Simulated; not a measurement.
**BSiCN (model structure, started from the AlSiCN type, R3m, No. 160, 4 atoms in the cell)**

All values below come from HSE06 (plane waves, PAW).

Run with plane-wave cutoff 460 eV, 10×10×10 k mesh, Fermi–Dirac smearing 0.05 eV, scalar-relativistic PAW data made under PBE.

Cell (relaxed with PBEsol):

Space group R3m, hexagonal axes (No. 160); a = b = 2.8302 Å, c = 13.9257 Å, α = β = 90.00°, γ = 120.00°

```json
[
 {"atom": "B", "site": "3a", "symmetry": "3m", "x": "0.0000", "y": "0.0000", "z": "0.0057"},
 {"atom": "N", "site": "3a", "symmetry": "3m", "x": "0.0000", "y": "0.0000", "z": "0.8813"},
 {"atom": "Si", "site": "3a", "symmetry": "3m", "x": "0.0000", "y": "0.0000", "z": "0.4958"},
 {"atom": "C", "site": "3a", "symmetry": "3m", "x": "0.0000", "y": "0.0000", "z": "0.3672"}
]
```
(The calculation used a cell of 4 atoms; values per cell refer to that cell.)

band gap: 1.16 eV (on the SCF k mesh) (indirect)
smallest direct gap on the k points sampled: 3.41 eV
direct gap at Γ: 4.42 eV

Note: PBE has no gap here, and a hybrid on a coarse mesh can open a false one; the relaxation could raise the start's symmetry but not lower it, so the cell can be a saddle point; cell and atoms aren't relaxed at this level (largest force component 0.42 eV/Å, pressure -1.9 GPa).

Static lattice: no zero-point or thermal effects.

Cost on a shared machine: very roughly 6 core-minutes.

A model structure was made by putting elements into a prototype or built by hand; it is no filed structure, need not be a known phase, and can be a saddle point held by its symmetry.

The program is a first-principles code.
